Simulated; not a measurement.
Cell and atoms of amorphous Si24O51B2:

```
B2O51Si24
1.0
   10.26063    -0.18231     0.34415
   -0.18231    10.34926     0.30650
    0.34415     0.30650    10.85245
Si O B
24 51 2
Cartesian
  6.43619   3.94926   5.07891
  6.64679   1.02778  10.51967
  1.21587   6.51045   3.82859
  7.63044   6.38485   9.38430
 -0.15065   9.81208   0.61992
  5.08678   9.72468   2.56292
  3.62801   4.92762   4.63183
  9.96654   2.36080   0.77707
 10.20637   1.60220   6.25574
  6.71004   4.02234  11.11771
  3.98704   4.51857   1.81985
  8.53082   9.10599  10.76303
  2.54627   5.88602   7.22680
  1.23856   8.49593   5.81032
  6.02212   9.50246   5.62274
  2.75405   0.79072   6.46394
  7.99765   3.32551   2.61771
  9.30177   4.37925   5.08135
  9.01824   9.86780   6.22335
 10.45673   5.00816   9.65509
  4.09873  10.08415   9.34226
  1.15112   5.07218   1.07944
  2.61949   9.04673   1.30912
  5.19910   7.52143   7.77422
  9.98733   8.63953   6.69339
  6.03420   0.40335   1.25806
  9.10672   5.72273   9.02183
  4.87033   5.89243   2.02969
  3.47086   9.98073   2.35429
  7.55534  10.30939  10.24959
 10.07940   3.47592  10.18840
  1.84910   7.24979   6.65717
  1.08001   8.08514   4.22444
  5.30349   8.17720   6.26175
  7.63984   9.27226   5.63665
  3.52930   3.92132   3.30684
  6.68038   5.22694  10.03303
  4.92386   3.47255   1.00032
 10.12093   9.32861  10.28666
  5.42316   8.17412   2.12339
  0.82512   6.07966   2.31756
  3.92504   1.69892   5.75359
  9.17107   4.01719   3.50112
  3.29073   0.39222   7.93839
  0.17900   5.71386   4.83863
  5.89767   0.45041   6.25656
  8.67326   2.08279   1.78305
  4.83415   8.72272   8.82460
  3.19060   7.52310   1.52559
  3.15493   9.72749  10.60317
  2.82089   6.24455   4.08586
  1.01638   9.14617   1.53124
  2.23763   9.78003   5.93209
  2.74759   4.89786   0.85011
  5.51637   9.87360   4.12058
  7.77931   4.75387   5.57847
  6.77090   3.09548   3.68996
  1.45814   5.20087   8.25067
  1.43790   1.74314   6.55630
  4.00887   6.38091   7.83498
  0.69592   3.51399   1.28798
  0.32506   1.06651   0.18117
  5.23997   5.05215   4.90904
  7.43495   4.25028   1.39548
  5.34421   0.85412   9.55307
  0.72953   6.00881  10.63373
  7.10528   2.59527  10.42066
  8.60190   9.14372   1.50260
  7.90936   7.65385  10.39100
  6.69492   6.92960   8.14313
  9.11286   0.67988   7.12138
  2.89339   4.71972   6.09446
 10.04984   0.58177   4.92875
  5.99670   2.81171   6.15260
  9.80459   3.13524   5.99934
  5.26999   1.65345   6.04028
  4.48193   7.19586   1.89355
```

Methods: PBE, scalar-relativistic without spin-orbit coupling; r2SCAN, scalar-relativistic without spin-orbit coupling; HSE06, scalar-relativistic without spin-orbit coupling. Neutral PBE cell, which sets geometry, pressure and energy: sampling: a 2×2×2 Γ-centred mesh; Fermi-Dirac width 0.02 eV; no spin polarisation. Exact exchange is cut at the faces of this 10 Å cell, which leaves hybrid gaps a finite-size error.

The cell was made by melting and quenching with the CHGNet potential and then relaxed with DFT. O atoms were pushed apart under 1.9 Å during the dynamics, to hinder bonds among them. The hot cell started wider than the set density and was brought back towards it in steps. It is the lowest in DFT energy of 2 quenches. It is a model cell: composition and starting density were chosen by hand, and all elements were melted together. No dispersion term was used. Its density started from a set value of 2.18 and ended at 2.18 g/cm³. The quench (nominally 480 K/ps over its main leg) was far faster than any real one, so the model tends to hold more defects than a real film. One small periodic cell is one sample of the glass; other quenches scatter about these values. The volume was held where the preparation left it and the shape relaxed.

**Question.** Give the pressure, the energy against reference phases and the spacing of the highest filled and lowest empty levels.

**Answer.** 
```yaml
Pressure on a 2×2×2 Γ-centred mesh: -0.24 GPa
Largest force and stress component on that mesh (the relaxation ran on the zone centre alone): 0.03 eV/Å and 0.3 GPa
Energy relative to alpha cristobalite + B2O3 (P3_121) (lowest mix at this level among the phases computed, not always the ambient ones): 0.106 eV/atom
Level gap on a 2×2×2 Γ-centred mesh (PBE): 5.18 eV
Level gap at the zone centre (PBE): 5.18 eV
Level gap at the zone centre (r2SCAN): 5.86 eV
Level gap at the zone centre (HSE06): 7.00 eV
Distance between the nearest levels spread over more than a fifth of the atoms or a third of the atoms of their main element (six at least) (PBE, zone centre): 5.48 eV
```

**Question.** At PBE and the zone centre, how localised are the states just below and above the Fermi level (participation number: the atoms over which a state spreads)?

**Answer.** The highest filled state is spread over 3.5 atoms' worth, largest on O39, with weights by element (charge in smoothed Voronoi cells) O 0.96, Si 0.04, B 0.00. The lowest empty state is spread over 69.7 atoms' worth, largest on O58, with weights by element (charge in smoothed Voronoi cells) O 0.71, Si 0.28, B 0.01.

At PBE the levels at the filled edge of the gap are localised (band-tail or defect states), and the nearest spread-out levels lie 5.5 eV apart at the zone centre.

Neighbours within Si-Si 2.60 Å, Si-O 1.90 Å, Si-B 2.28 Å, O-O 1.58 Å, O-B 1.80 Å, B-B 1.97 Å count as bonded. Two cations that share two anions don't count as bonded, nor two that share one unless they lie closer than Si-Si 2.38 Å, Si-B 2.09 Å, B-B 1.80 Å.

Added carriers, by PBE, scalar-relativistic without spin-orbit coupling on the zone centre alone. Charged cells keep the cell fixed and stand in a uniform background, with no image correction, at a width of 0.01 eV; where the count is odd the moment is locked at 1 μB, unless the neutral cell bore moments. Each starts from the undistorted neutral geometry alone. PBE's self-interaction favours spread-out carriers, so it can miss traps that a hybrid finds.

**Question.** What happens at PBE when the cell takes an extra electron and the atoms relax?

**Answer.** Relaxation lowers the charged cell by 0.02 eV. The largest moves are O62 0.03 Å, O74 0.03 Å, O38 0.03 Å, O49 0.03 Å. The level that holds the added charge spreads over 69.6 atoms' worth, most on O58 (weight 0.02): a carrier spread over the cell. No bond crosses its cut-off with a change of over 0.15 Å. Made neutral again at that geometry, the cell lies +0.02 eV from the neutral start.

**Question.** What happens at PBE when the cell takes a hole and the atoms relax?

**Answer.** Relaxation lowers the charged cell by 0.04 eV. The largest moves are O68 0.03 Å, O73 0.03 Å, O71 0.02 Å, Si12 0.02 Å. The level that was emptied spreads over 14.6 atoms' worth, most on O39 (weight 0.16): a partly localised carrier. No bond crosses its cut-off with a change of over 0.15 Å. Made neutral again at that geometry, the cell lies +0.06 eV from the neutral start.
